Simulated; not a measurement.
Step 4 of the relaxation of W vacancy + Au on the W site in bcc W, charge 0: positions (Å) and forces (eV/Å). Calculation: PBE, PAW (plane waves to 420 eV). 4×4×4 shifted k-points, no spin polarisation. The relaxation began from host sites. No random moves were made, so the site's symmetry is held.

```
53
Lattice="9.5529 0.0000 0.0000 0.0000 9.5529 0.0000 0.0000 0.0000 9.5529" Properties=species:S:1:pos:R:3:forces:R:3 pbc="T T T"
Au     1.4815     1.4815     1.4815   -0.3026   -0.3026   -0.3026
W     -0.0331    -0.0331     3.2173    0.0648    0.0648    0.0637
W      1.5943     1.5943     4.7667    0.0059    0.0059    0.0266
W     -0.0003    -0.0003     6.4038    0.0058    0.0058    0.0567
W      1.5739     1.5739     7.9959   -0.0084   -0.0084    0.0140
W     -0.0331     3.2173    -0.0331    0.0648    0.0637    0.0648
W      1.5943     4.7667     1.5943    0.0059    0.0266    0.0059
W     -0.0174     3.1905     3.1905    0.0875   -0.0329   -0.0329
W      1.5884     4.7775     4.7775   -0.0200    0.0170    0.0170
W      0.0006     3.1816     6.3716   -0.0043    0.0029   -0.0091
W      1.5942     4.7818     7.9648   -0.0018    0.0173   -0.0073
W     -0.0003     6.4038    -0.0003    0.0058    0.0567    0.0058
W      1.5739     7.9959     1.5739   -0.0084    0.0140   -0.0084
W      0.0006     6.3716     3.1816   -0.0043   -0.0091    0.0029
W      1.5942     7.9648     4.7818   -0.0018   -0.0073    0.0173
W      0.0022     6.3749     6.3749    0.0104    0.0104    0.0104
W      1.5872     7.9849     7.9849   -0.0113   -0.0270   -0.0270
W      3.2173    -0.0331    -0.0331    0.0637    0.0648    0.0648
W      4.7667     1.5943     1.5943    0.0266    0.0059    0.0059
W      3.1905    -0.0174     3.1905   -0.0329    0.0875   -0.0329
W      4.7775     1.5884     4.7775    0.0170   -0.0200    0.0170
W      3.1816     0.0006     6.3716    0.0029   -0.0043   -0.0091
W      4.7818     1.5942     7.9648    0.0173   -0.0018   -0.0073
W      3.1905     3.1905    -0.0174   -0.0329   -0.0329    0.0875
W      4.7775     4.7775     1.5884    0.0170    0.0170   -0.0200
W      3.1952     3.1952     3.1952   -0.0247   -0.0247   -0.0247
W      4.7766     4.7766     4.7766    0.0014    0.0014    0.0014
W      3.1757     3.1757     6.3792   -0.0039   -0.0039    0.0140
W      4.7844     4.7844     7.9613    0.0153    0.0153   -0.0294
W      3.1816     6.3716     0.0006    0.0029   -0.0091   -0.0043
W      4.7818     7.9648     1.5942    0.0173   -0.0073   -0.0018
W      3.1757     6.3792     3.1757   -0.0039    0.0140   -0.0039
W      4.7844     7.9613     4.7844    0.0153   -0.0294    0.0153
W      3.1809     6.3688     6.3688   -0.0015    0.0019    0.0019
W      4.7834     7.9584     7.9584    0.0341   -0.0208   -0.0208
W      6.4038    -0.0003    -0.0003    0.0567    0.0058    0.0058
W      7.9959     1.5739     1.5739    0.0140   -0.0084   -0.0084
W      6.3716     0.0006     3.1816   -0.0091   -0.0043    0.0029
W      7.9648     1.5942     4.7818   -0.0073   -0.0018    0.0173
W      6.3749     0.0022     6.3749    0.0104    0.0104    0.0104
W      7.9849     1.5872     7.9849   -0.0270   -0.0113   -0.0270
W      6.3716     3.1816     0.0006   -0.0091    0.0029   -0.0043
W      7.9648     4.7818     1.5942   -0.0073    0.0173   -0.0018
W      6.3792     3.1757     3.1757    0.0140   -0.0039   -0.0039
W      7.9613     4.7844     4.7844   -0.0294    0.0153    0.0153
W      6.3688     3.1809     6.3688    0.0019   -0.0015    0.0019
W      7.9584     4.7834     7.9584   -0.0208    0.0341   -0.0208
W      6.3749     6.3749     0.0022    0.0104    0.0104    0.0104
W      7.9849     7.9849     1.5872   -0.0270   -0.0270   -0.0113
W      6.3688     6.3688     3.1809    0.0019    0.0019   -0.0015
W      7.9584     7.9584     4.7834   -0.0208   -0.0208    0.0341
W      6.3734     6.3734     6.3734    0.0061    0.0061    0.0061
W      7.9749     7.9749     7.9749    0.0230    0.0230    0.0230
```

The cell's energy here lies 0.071 eV above the relaxed end, reached after 7 steps.
